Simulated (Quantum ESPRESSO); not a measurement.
Output of a Quantum ESPRESSO run (abridged):

```
     Message from routine setup:
     using ibrav=0 with symmetry is DISCOURAGED, use correct ibrav instead
     G-vector sticks info
     --------------------
     sticks:   dense  smooth     PW     G-vecs:    dense   smooth      PW
     Sum        5225    4181   1159               173205   124085   18025

     bravais-lattice index     =            0
     lattice parameter (alat)  =      23.6916  a.u.
     unit-cell volume          =    3628.4850 (a.u.)^3
     number of atoms/cell      =           28
     number of atomic types    =            3
     number of electrons       =       192.00
     number of Kohn-Sham states=          115
     kinetic-energy cutoff     =      40.0000  Ry
     charge density cutoff     =     200.0000  Ry
     scf convergence threshold =      1.0E-08
     mixing beta               =       0.5000
     number of iterations used =            8  plain     mixing
     Exchange-correlation= SLA  PW   PSX  PSC
                           (   1   4  10   8   0   0   0)

     crystal axes: (cart. coord. in units of alat)
               a(1) = (   1.000000   0.000000   0.000000 )
               a(2) = (   0.000000   0.584922   0.000000 )
               a(3) = (   0.000000   0.000000   0.466489 )

     reciprocal axes: (cart. coord. in units 2 pi/alat)
               b(1) = (  1.000000  0.000000  0.000000 )
               b(2) = (  0.000000  1.709628  0.000000 )
               b(3) = (  0.000000  0.000000  2.143675 )

     ./mg_pbesol_v1.4.uspp.F.UPF
     Pseudo is Ultrasoft, Zval = 10.0
     Using radial grid of  821 points,  7 beta functions with:
     Q(r) pseudized with  8 coefficients,  rinner =    1.200   1.200   1.200
                                                       1.200   1.200

     ./si_pbesol_v1.uspp.F.UPF
     Pseudo is Ultrasoft + core correction, Zval =  4.0
     Using radial grid of  899 points,  6 beta functions with:
   [... lines left out ...]
        26        S      tau(  26) = (   0.8339300   0.0142955   0.1183529  )
        27        S      tau(  27) = (   0.3339300   0.0142955   0.1148915  )
        28        S      tau(  28) = (   0.6660700   0.5706269   0.3515972  )

     number of k points=     8  Gaussian smearing, width (Ry)=  0.0037
                       cart. coord. in units 2pi/alat
        k(    1) = (   0.0000000   0.0000000   0.0000000), wk =   0.1666667
        k(    2) = (   0.0000000   0.0000000   0.7145582), wk =   0.3333333
        k(    3) = (   0.0000000  -0.8548142   0.0000000), wk =   0.1666667
        k(    4) = (   0.0000000  -0.8548142   0.7145582), wk =   0.3333333
        k(    5) = (  -0.5000000   0.0000000   0.0000000), wk =   0.1666667
        k(    6) = (  -0.5000000   0.0000000   0.7145582), wk =   0.3333333
        k(    7) = (  -0.5000000  -0.8548142   0.0000000), wk =   0.1666667
        k(    8) = (  -0.5000000  -0.8548142   0.7145582), wk =   0.3333333

     Dense  grid:   173205 G-vectors     FFT dimensions: ( 108,  64,  50)

     Smooth grid:   124085 G-vectors     FFT dimensions: (  96,  60,  48)

     Initial potential from superposition of free atoms

     starting charge     189.5950, renormalised to     192.0000
     Self-consistent Calculation

     iteration #  1     ecut=    40.00 Ry     beta= 0.50
     Davidson diagonalization with overlap
     ethr =  1.00E-02,  avg # of iterations =  5.0

     Threshold (ethr) on eigenvalues was too large:
     Diagonalizing with lowered threshold

     Davidson diagonalization with overlap
     ethr =  6.66E-04,  avg # of iterations =  1.9

     total energy              =   -1425.53711683 Ry
     estimated scf accuracy    <       1.23083142 Ry

     iteration #  2     ecut=    40.00 Ry     beta= 0.50
     Davidson diagonalization with overlap
     ethr =  6.41E-04,  avg # of iterations =  2.0

     total energy              =   -1425.72562187 Ry
     estimated scf accuracy    <       0.07867339 Ry

     iteration #  3     ecut=    40.00 Ry     beta= 0.50
     Davidson diagonalization with overlap
     ethr =  4.10E-05,  avg # of iterations = 10.2

     total energy              =   -1425.73187830 Ry
     estimated scf accuracy    <       0.01598476 Ry

   [... 4 blocks of this kind left out ...]

     iteration #  8     ecut=    40.00 Ry     beta= 0.50
     Davidson diagonalization with overlap
     ethr =  6.66E-10,  avg # of iterations =  5.0

     total energy              =   -1425.73352917 Ry
     estimated scf accuracy    <       0.00000030 Ry

     iteration #  9     ecut=    40.00 Ry     beta= 0.50
     Davidson diagonalization with overlap
     ethr =  1.56E-10,  avg # of iterations =  2.0
     End of self-consistent calculation

          k = 0.0000 0.0000 0.0000 ( 15531 PWs)   bands (ev):

   -69.1170 -69.1170 -69.1170 -69.1170 -68.8443 -68.8443 -68.8441 -68.8441
   -36.0879 -36.0879 -36.0877 -36.0877 -36.0776 -36.0776 -36.0775 -36.0775
   -36.0656 -36.0656 -36.0654 -36.0654 -35.8238 -35.8238 -35.8203 -35.8203
   -35.8047 -35.8047 -35.8040 -35.8040 -35.7985 -35.7985 -35.7979 -35.7979
    -8.6687  -8.4181  -8.2212  -8.0688  -6.8294  -6.6122  -6.5968  -6.5262
    -6.4857  -6.4443  -6.4047  -6.3463  -6.3459  -6.2988  -6.2721  -6.2050
    -1.7400  -1.5050  -1.1451  -1.0406  -0.2752  -0.0917   0.3757   0.5091
     0.7699   0.8741   1.1902   1.2285   1.4818   1.5767   1.7103   1.9514
     1.9735   2.2413   2.5512   2.5738   2.6630   2.8067   2.8212   2.8487
     2.8494   2.8569   2.8761   3.2846   3.3416   3.3798   3.4767   3.5118
     3.5237   3.8907   4.1027   4.1546   4.1826   4.3034   4.3412   4.3961
     4.5617   4.6718   4.7059   4.7546   4.9054   4.9152   4.9915   5.2107
     8.0916   8.8041   9.1418   9.1488   9.2243   9.5866   9.6161   9.6923
     9.6966   9.7892   9.9241  10.1451  10.1843  10.2969  10.6692  10.6704
    10.7872  10.7991  11.0124

          k = 0.0000 0.0000 0.7146 ( 15502 PWs)   bands (ev):

   -69.1170 -69.1170 -69.1170 -69.1170 -68.8443 -68.8442 -68.8441 -68.8441
   -36.0878 -36.0878 -36.0878 -36.0878 -36.0776 -36.0775 -36.0775 -36.0775
   -36.0656 -36.0656 -36.0655 -36.0655 -35.8238 -35.8238 -35.8203 -35.8203
   -35.8047 -35.8047 -35.8040 -35.8040 -35.7985 -35.7985 -35.7979 -35.7979
    -8.4275  -8.2369  -8.0638  -8.0077  -6.9346  -6.9108  -6.7180  -6.6935
    -6.5535  -6.4966  -6.4840  -6.4550  -6.4174  -6.3721  -6.3271  -6.2997
    -1.5216  -1.2579  -1.1096  -1.0218   0.4462   0.6892   0.7082   0.7976
     0.8200   0.8483   0.9975   1.3654   1.4642   1.4900   1.5226   1.6241
     1.8294   1.8758   2.0390   2.1265   2.3430   2.4803   2.9394   2.9658
     3.0071   3.0638   3.1872   3.1876   3.4068   3.4875   3.6868   3.7149
     3.8309   3.8400   4.0401   4.2582   4.3038   4.3103   4.3341   4.4947
     4.5470   4.6751   4.7009   4.7749   4.8088   4.8767   4.9310   4.9869
   [... lines left out ...]
     the Fermi energy is     6.9833 ev
!    total energy              =   -1425.73352922 Ry
   [... lines left out ...]

     convergence has been achieved in   9 iterations

     Forces acting on atoms (cartesian axes, Ry/au):

     atom    1 type  1   force =     0.00000000    0.00000000    0.00000000
     atom    2 type  1   force =     0.00000000   -0.00000000    0.00000000
     atom    3 type  1   force =     0.00000000    0.00000000    0.00000000
     atom    4 type  1   force =     0.00000000    0.00000000    0.00000000
     atom    5 type  1   force =     0.00078034   -0.00000000   -0.00055903
     atom    6 type  1   force =    -0.00078034    0.00000000    0.00055903
   [... 17 lines left out ...]
     atom   24 type  3   force =     0.01156414   -0.01652442    0.00708680
     atom   25 type  3   force =     0.01156414    0.01652442    0.00708680
     atom   26 type  3   force =    -0.01156414   -0.01652442   -0.00708680
     atom   27 type  3   force =    -0.01156414   -0.01652442    0.00708680
     atom   28 type  3   force =     0.01156414    0.01652442   -0.00708680

     Total force =     0.083937     Total SCF correction =     0.000230

          total   stress  (Ry/bohr**3)                   (kbar)     P=       29.81
   0.00018801   0.00000000   0.00000000           27.66        0.00        0.00
   0.00000000   0.00020618   0.00000000            0.00       30.33        0.00
   0.00000000   0.00000000   0.00021368            0.00        0.00       31.43

   JOB DONE.
```

Task: Write an input that gives this output.

Result: Other spellings and defaults could give the same log, and not every line can be read from it. The input that was run (DFT, PBEsol, plane waves, GBRV 1.5 ultrasoft (PBESOL) pseudopotentials):

```fortran
&control
    calculation = 'scf'
    prefix = 'run'
    outdir = './tmp/'
    pseudo_dir = './'
    tprnfor = .true.
    tstress = .true.
/
&system
    ibrav = 0
    celldm(1) = 23.69164949
    nat = 28
    ntyp = 3
    ecutwfc = 40
    ecutrho = 200
    occupations = 'smearing'
    smearing = 'gaussian'
    degauss = 0.0036749
/
&electrons
    conv_thr = 1.0d-8
    mixing_beta = 0.5
/
ATOMIC_SPECIES
Mg    24.3050  mg_pbesol_v1.4.uspp.F.UPF
Si    28.0850  si_pbesol_v1.uspp.F.UPF
S     32.0600  s_pbesol_v1.4.uspp.F.UPF
ATOMIC_POSITIONS crystal
Mg    0.00000000    0.50000000    0.00000000
Mg    0.50000000    0.50000000    0.50000000
Mg    0.50000000    0.00000000    0.50000000
Mg    0.00000000    0.00000000    0.00000000
Mg    0.76847000    0.75000000    0.49217000
Mg    0.23153000    0.25000000    0.50783000
Mg    0.73153000    0.25000000    0.99217000
Mg    0.26847000    0.75000000    0.00783000
Si    0.58938000    0.75000000    0.90606000
Si    0.41062000    0.25000000    0.09394000
Si    0.91062000    0.25000000    0.40606000
Si    0.08938000    0.75000000    0.59394000
S     0.59229000    0.75000000    0.26078000
S     0.40771000    0.25000000    0.73922000
S     0.90771000    0.25000000    0.76078000
S     0.09229000    0.75000000    0.23922000
S     0.43488000    0.75000000    0.76164000
S     0.56512000    0.25000000    0.23836000
S     0.06512000    0.25000000    0.26164000
S     0.93488000    0.75000000    0.73836000
S     0.66607000    0.52444000    0.75371000
S     0.33393000    0.47556000    0.24629000
S     0.83393000    0.47556000    0.25371000
S     0.16607000    0.52444000    0.74629000
S     0.16607000    0.97556000    0.74629000
S     0.83393000    0.02444000    0.25371000
S     0.33393000    0.02444000    0.24629000
S     0.66607000    0.97556000    0.75371000
K_POINTS automatic
2 2 3  0 0 0
CELL_PARAMETERS alat
   1.00000000     0.00000000     0.00000000
   0.00000000     0.58492244     0.00000000
   0.00000000     0.00000000     0.46648873
```

The starting cell comes from a database of computed structures (which also holds hypothetical and non-ambient phases and stackings), without a prior relaxation at this level. Its lattice was rescaled by a random factor within 2.5 % of one.
